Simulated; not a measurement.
Calculation: PBE (plane waves to 420 eV, PAW).

Electrostatic potential energy of an electron, averaged over planes parallel to the surface, in eV from the Fermi level, for H on the 1x1 (111) surface of fcc Ag, one in a 1x1 cell, started at the site 'hollow Ag-Ag-Ag over Ag at depth 4.7 Å':

(z (Å), V (eV)): (5.30, 4.45); (5.59, 4.45); (5.89, 4.45); (6.18, 4.45); (6.48, 4.44); (6.77, 4.43); (7.07, 4.40); (7.36, 4.35); (7.66, 4.23); (7.95, 3.97); (8.24, 3.43); (8.54, 2.22); (8.83, -0.93); (9.13, -6.13); (9.42, -10.45); (9.72, -11.86); (10.01, -9.84); (10.31, -5.25); (10.60, -0.53); (10.89, 1.02); (11.19, -1.04); (11.48, -5.96); (11.78, -10.40); (12.07, -12.09); (12.37, -10.33); (12.66, -5.85); (12.96, -0.94); (13.25, 1.02); (13.54, -0.69); (13.84, -5.49); (14.13, -10.08); (14.43, -12.02); (14.72, -10.52); (15.02, -6.16); (15.31, -1.12); (15.61, 1.35); (15.90, 0.77); (16.19, -3.16); (16.49, -8.36); (16.78, -11.83); (17.08, -12.12); (17.37, -9.68); (17.67, -6.49); (17.96, -1.10); (18.26, 2.59); (18.55, 3.93); (18.84, 4.50); (19.14, 4.74); (19.43, 4.84); (19.73, 4.88); (20.02, 4.90); (20.32, 4.91); (20.61, 4.91); (20.91, 4.91); (21.20, 4.91); (21.49, 4.91); (21.79, 4.91); (22.08, 4.91)

Slab: 5 atoms, 7.1 Å thick at the start under the adsorbate (thin: gaps and levels are the slab's own); k 12x12x1, smearing 0.1 eV, dipole-corrected; 2 atoms held, the rest relaxed; start symmetry kept, larger cells not searched; no spin, no spin-orbit, no U, no dispersion correction. At the end it is bonded to 3 Ag. In PBE it is, or lies within 0.03 eV of, the lowest of the starts that converged.

Problem. The surface cell has an area of 7.45 Å². What dipole along the normal does the step between the two vacuum levels imply?

Solution. the top vacuum level lies 0.46 eV above the bottom one; p = −ε₀ A ΔV (ε₀ = 0.005526 e/(V·Å)) gives -0.02 e·Å a cell.
